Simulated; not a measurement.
O on the 1x1 (110) surface of bcc Mo, one in a 2x2 cell, energies for each (28.3 Å²). Energies are against ½ O2(g), without zero-point or thermal terms; each row is named by its start. Symmetry kept O from sliding off the top and bridge sites during relaxation, so these need not be minima.

All values below come from PBE (plane waves to 420 eV, PAW).

Task: Which site binds most strongly?
A. bridge Mo-Mo (span 2.7 Å)
B. bridge Mo-Mo (span 3.2 Å)
C. hollow Mo-Mo-Mo
D. top Mo

Result: C, hollow Mo-Mo-Mo. Adsorption energies: hollow Mo-Mo-Mo -4.18 eV; bridge Mo-Mo (span 3.2 Å) -4.06 eV; bridge Mo-Mo (span 2.7 Å) -3.52 eV; top Mo -2.97 eV.
